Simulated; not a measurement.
A bare Re wire along [0001], 10 atoms a period, relaxed period 3.882 Å, atoms relaxed at each strain.

```csv
strain,energy (meV a period),axial force (nN)
-0.015,+19.8,-1.05
+0.015,+28.6,+1.58
```

All values below come from PBE (plane waves to 420 eV, PAW). Mesh 1×1×14. No spin polarisation, so a magnetic state wasn't tested. One-dimensional cell, images about 11 Å apart. An idealised model, cut from the bulk lattice. Relaxation shortened its period far below the c axis of bulk hcp Re and rearranged the atoms, so the stiffness is that of a reconstructed wire, not of a bulk-like rod. It keeps the symmetry of its start and a cell of one repeat, so it need not be a minimum against all distortions. Values not marked SOC lack spin–orbit coupling. Buckling under compression is shut out by symmetry and the short period. Energies are free energies at a Fermi–Dirac width of 0.05 eV, from the unstrained cell.

Largest distance between nuclei across the axis 5.4 Å.

Task: Work out the axial stiffness dF/dε in two ways, and what it means for a modulus.

Result: From the forces: (+1.58 − (-1.05))/0.030 = 87.7 nN. From the energies: (E₊ + E₋)/(ε² c) = 0.0484 eV/(0.015² × 3.882 Å) = 55.41 eV/Å = 88.8 nN. The two agree to within 2 %. A modulus needs an area, which is a convention at this size: a disc as wide as the nuclei (5.4 Å) gives 383 GPa, one 2.5 Å wider 179 GPa.
